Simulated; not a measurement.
Given:

End structure of a constructed model of the (000-1) surface of wurtzite AlN (in the relaxation 3 Al–Al bonds formed; 3 Al–N bonds broke; N2 came loose), N-terminated, 2x2 N adatom at T1 (bottom of the slab: 3 H on 4 bottom sites):

```yaml
crystal:
  lattice:
    - [6.26051, 0.00000, 0.00000]
    - [-3.13025, 5.42176, 0.00000]
    - [0.00000, 0.00000, 30.00000]
  atoms:
    - { symbol: Al, position: [0.33075, 0.16925, 0.32062] }
    - { symbol: Al, position: [0.83849, 0.16925, 0.32062] }
    - { symbol: Al, position: [0.33075, 0.66151, 0.32062] }
    - { symbol: Al, position: [0.83333, 0.66667, 0.33355] }
    - { symbol: N, position: [0.16667, 0.33333, 0.34481] }
    - { symbol: N, position: [0.66635, 0.33271, 0.34387] }
    - { symbol: N, position: [0.16729, 0.83365, 0.34387] }
    - { symbol: N, position: [0.66635, 0.83365, 0.34387] }
    - { symbol: Al, position: [0.16667, 0.33333, 0.40746] }
    - { symbol: Al, position: [0.66667, 0.33333, 0.40746] }
    - { symbol: Al, position: [0.16667, 0.83333, 0.40746] }
    - { symbol: Al, position: [0.66667, 0.83333, 0.40746] }
    - { symbol: N, position: [0.33333, 0.16667, 0.42727] }
    - { symbol: N, position: [0.83333, 0.16667, 0.42727] }
    - { symbol: N, position: [0.33333, 0.66667, 0.42727] }
    - { symbol: N, position: [0.83333, 0.66667, 0.42727] }
    - { symbol: Al, position: [0.33373, 0.16627, 0.49044] }
    - { symbol: Al, position: [0.83254, 0.16627, 0.49044] }
    - { symbol: Al, position: [0.33373, 0.66746, 0.49044] }
    - { symbol: Al, position: [0.83333, 0.66667, 0.49125] }
    - { symbol: N, position: [0.16667, 0.33333, 0.51083] }
    - { symbol: N, position: [0.66611, 0.33223, 0.51148] }
    - { symbol: N, position: [0.16777, 0.83389, 0.51148] }
    - { symbol: N, position: [0.66611, 0.83389, 0.51148] }
    - { symbol: Al, position: [0.16667, 0.33333, 0.57359] }
    - { symbol: Al, position: [0.66948, 0.33897, 0.57499] }
    - { symbol: Al, position: [0.16103, 0.83052, 0.57499] }
    - { symbol: Al, position: [0.66948, 0.83052, 0.57499] }
    - { symbol: N, position: [0.33052, 0.16948, 0.59501] }
    - { symbol: N, position: [0.83896, 0.16948, 0.59501] }
    - { symbol: N, position: [0.33052, 0.66104, 0.59501] }
    - { symbol: N, position: [0.83333, 0.66667, 0.59390] }
    - { symbol: Al, position: [0.35733, 0.14267, 0.65702] }
    - { symbol: Al, position: [0.78533, 0.14267, 0.65702] }
    - { symbol: Al, position: [0.35733, 0.71467, 0.65702] }
    - { symbol: Al, position: [0.83333, 0.66667, 0.65938] }
    - { symbol: N, position: [0.16667, 0.33333, 0.72005] }
    - { symbol: N, position: [0.66864, 0.33729, 0.67575] }
    - { symbol: N, position: [0.16271, 0.83136, 0.67575] }
    - { symbol: N, position: [0.66864, 0.83136, 0.67575] }
    - { symbol: H, position: [0.33227, 0.16773, 0.26767] }
    - { symbol: H, position: [0.83547, 0.16773, 0.26767] }
    - { symbol: H, position: [0.33227, 0.66453, 0.26767] }
    - { symbol: N, position: [0.16667, 0.33333, 0.75686] }
```

Slab: 44 atoms, 13.7 Å thick at the start with caps and adatoms (thin: gaps and levels are the slab's own); k 3x3x1, smearing 0.025 eV, dipole-corrected; single point; on the structure that PBE left under its start's symmetry; no spin, no spin-orbit, no U. In PBE it is, or lies within 0.01 eV a 1x1 cell of, the lowest of the 2 structures of its composition computed so far; subsurface sites and larger cells were not tried.

Task: Give the highest filled level below the top vacuum level at the level HSE06, at the PBE geometry run with an electronic-structure code.

Result: 5.43 eV

Task: Estimate the gap of the slab on its k-mesh that HSE06, at the PBE geometry returns for this input.

Result: 1.31 eV
